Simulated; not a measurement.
Band-edge transport in semiconductors and insulators: AgI (P6_3mc; a layered structure of I–Ag–Ag–I slabs, not the wurtzite phase that has the same space group) under two functionals (unnamed code without spin-orbit coupling). The PBE cell:

```xyz
8
Lattice="4.4349 0.0000 0.0000 -2.2174 3.8407 0.0000 0.0000 0.0000 14.6165" Properties=species:S:1:pos:R:3 pbc="T T T"
Ag     0.0000     0.0000     4.7008
Ag     0.0000     0.0000    12.0090
Ag     2.2174     1.2802     6.2652
Ag     0.0000     2.5605    13.5734
I      0.0000     0.0000     0.2685
I      0.0000     0.0000     7.5767
I      2.2174     1.2802     3.3820
I      0.0000     2.5605    10.6902
```

| Functional | cell relaxed with | volume (Å³/atom) | band gap | electron conductivity mass | hole conductivity mass | Seebeck coefficient, n-type 1e19 cm⁻³ |
|---|---|---|---|---|---|---|
| PBE | PBE+d3bj | 31.12 | 1.45 eV | 0.23 mₑ | 1.72 mₑ | -127 μV/K |
| PBEsol | PBEsol+d3bj | 28.45 | 1.28 eV | 0.198 mₑ | 1.41 mₑ | -114 μV/K |

For the band gap, PBE gives 1.45 eV and PBEsol 1.28 eV: PBE lies 13 % above.

The PBE and PBEsol rows stand on cells whose volumes differ by 9.4 %, so the difference holds the effect of the cell as well as that of the functional.

Masses are for dilute carriers at 300 K, harmonic means over directions unless an axis is named. Seebeck coefficients are for the stated density at 300 K, with one relaxation time for all states and whether or not that doping can be reached. Spin-orbit coupling is left out; without it the gap and masses of crystals with these elements can be far off.

PBEsol with a dispersion correction tends to overbind, so the cell can be several per cent short, in bad cases over ten, which shifts the gap too, up or down depending on the crystal.
